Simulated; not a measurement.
Start from a 20-atom supercell of Al₂O₃ in the corundum structure (space group R-3c, No. 167; a = 4.7732 Å, c = 13.0134 Å (hexagonal axes)) at its relaxed geometry.

All numbers come from PBEsol (PAW; 420 eV plane waves; no spin-orbit coupling), earlier PAW set.

Base values:

| Property | Result |
|---|---|
| Mean distance from the defect site to its nearest host atoms | 1.86 Å |

Now apply this change: a neutral Zn on a Al site, atoms relaxed at fixed cell, starting from a slightly rattled geometry.

Tabulated Pauling electronegativity and covalent radius: Al 1.61, 1.21 Å; Zn 1.65, 1.22 Å.

Problem. Predict the new mean distance from the defect site to its nearest host atoms and largest displacement of a host atom from its site in the perfect cell.

Solution. The mean distance from the defect site to its nearest host atoms increases by 0.07 Å to 1.93 Å; the largest displacement of a host atom from its site in the perfect cell amounts to 0.13 Å.

The magnetic state is the one reached from the starting moments; the real material's order can differ, and small cells can't hold many antiferromagnetic ones. In so small a cell the defect repeats every few ångströms: this is an ordered compound, not a dilute defect. The defect cell is spin-polarised and ends with 1.0 μB.
